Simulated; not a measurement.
Defect migration in polar orthorhombic HfO2: interstitial O, neutral cell. Method: PBE, PAW (plane waves to 420 eV).

Settings: 96 host sites, the relaxed PBE lattice, the Γ point alone, smearing 0.01 eV, spin-restricted, no image-charge correction. No zero-point or tunnelling terms. Spin-orbit coupling is left out. The host's phase is taken as given; its stability against other phases was not computed. The charge state is imposed; whether it is stable for some Fermi level was not computed. Sites that were not tried may lie lower.

Barriers: single points on a 2×2×2 k-point mesh shifted by half a step at the bands' geometries.

The step: several atoms move together, O the farthest (the close O–O pair passes from O1–O2 to O1–O3, which moves the defect's centre by 2.9 Å). Atoms about the jump, Cartesian Å from the middle of the jump, before and after:

```json
[
 {"atom": "O1", "x0": "-0.69", "y0": "0.13", "z0": "-0.58", "x1": "0.69", "y1": "-0.13", "z1": "0.58"},
 {"atom": "O2", "x0": "-0.52", "y0": "-0.32", "z0": "-1.97", "x1": "-0.71", "y1": "0.06", "z1": "-1.43"},
 {"atom": "O3", "x0": "0.80", "y0": "-0.65", "z0": "1.36", "x1": "0.85", "y1": "-0.58", "z1": "1.97"},
 {"atom": "Hf4", "x0": "0.32", "y0": "-1.69", "z0": "-0.50", "x1": "0.22", "y1": "-1.66", "z1": "-0.79"},
 {"atom": "Hf5", "x0": "-0.11", "y0": "1.11", "z0": "1.94", "x1": "-0.15", "y1": "1.24", "z1": "2.05"},
 {"atom": "O6", "x0": "2.04", "y0": "-0.62", "z0": "-1.26", "x1": "2.02", "y1": "-0.59", "z1": "-1.46"},
 {"atom": "O7", "x0": "1.49", "y0": "2.08", "z0": "0.66", "x1": "1.55", "y1": "2.25", "z1": "0.72"},
 {"atom": "O8", "x0": "-1.96", "y0": "0.22", "z0": "1.43", "x1": "-1.87", "y1": "0.17", "z1": "1.29"},
 {"atom": "Hf9", "x0": "2.90", "y0": "1.10", "z0": "-0.60", "x1": "2.82", "y1": "1.07", "z1": "-0.55"},
 {"atom": "O10", "x0": "-1.19", "y0": "2.54", "z0": "0.67", "x1": "-1.15", "y1": "2.56", "z1": "0.68"},
 {"atom": "O11", "x0": "1.26", "y0": "2.06", "z0": "-1.92", "x1": "1.26", "y1": "2.11", "z1": "-1.83"},
 {"atom": "Hf12", "x0": "-2.53", "y0": "1.18", "z0": "-0.51", "x1": "-2.38", "y1": "1.13", "z1": "-0.58"},
 {"atom": "O13", "x0": "-1.14", "y0": "-2.58", "z0": "0.72", "x1": "-1.10", "y1": "-2.52", "z1": "0.64"},
 {"atom": "O14", "x0": "1.53", "y0": "-3.00", "z0": "0.69", "x1": "1.54", "y1": "-2.78", "z1": "0.64"},
 {"atom": "O15", "x0": "3.44", "y0": "0.12", "z0": "1.24", "x1": "3.40", "y1": "0.11", "z1": "1.25"},
 {"atom": "Hf16", "x0": "0.24", "y0": "3.43", "z0": "-0.61", "x1": "0.27", "y1": "3.52", "z1": "-0.57"},
 {"atom": "Hf17", "x0": "2.58", "y0": "-1.59", "z0": "1.97", "x1": "2.69", "y1": "-1.64", "z1": "2.04"},
 {"atom": "O18", "x0": "-1.37", "y0": "2.33", "z0": "-1.91", "x1": "-1.36", "y1": "2.49", "z1": "-1.86"},
 {"atom": "Hf19", "x0": "-0.05", "y0": "1.21", "z0": "-3.34", "x1": "-0.11", "y1": "1.12", "z1": "-3.16"}
]
```

Problem. Predict the transition state.

Solution. 
| atom | x | y | z |
|---|---|---|---|
| O1 | 0.27 | 0.11 | 0.11 |
| O2 | -0.65 | 0.09 | -1.36 |
| O3 | 0.82 | -0.62 | 1.92 |
| Hf4 | 0.26 | -1.76 | -0.72 |
| Hf5 | -0.14 | 1.15 | 2.00 |
| O6 | 2.07 | -0.66 | -1.41 |
| O7 | 1.55 | 2.22 | 0.71 |
| O8 | -1.97 | 0.19 | 1.34 |
| Hf9 | 2.82 | 1.07 | -0.59 |
| O10 | -1.18 | 2.55 | 0.67 |
| O11 | 1.26 | 2.09 | -1.86 |
| Hf12 | -2.45 | 1.17 | -0.56 |
| O13 | -1.11 | -2.54 | 0.65 |
| O14 | 1.52 | -2.85 | 0.64 |
| O15 | 3.38 | 0.11 | 1.23 |
| Hf16 | 0.26 | 3.50 | -0.57 |
| Hf17 | 2.62 | -1.60 | 2.03 |
| O18 | -1.36 | 2.47 | -1.87 |
| Hf19 | -0.07 | 1.16 | -3.22 |
It lies 0.90 eV above the start and 0.90 eV above the end. The program found a first-order saddle point.
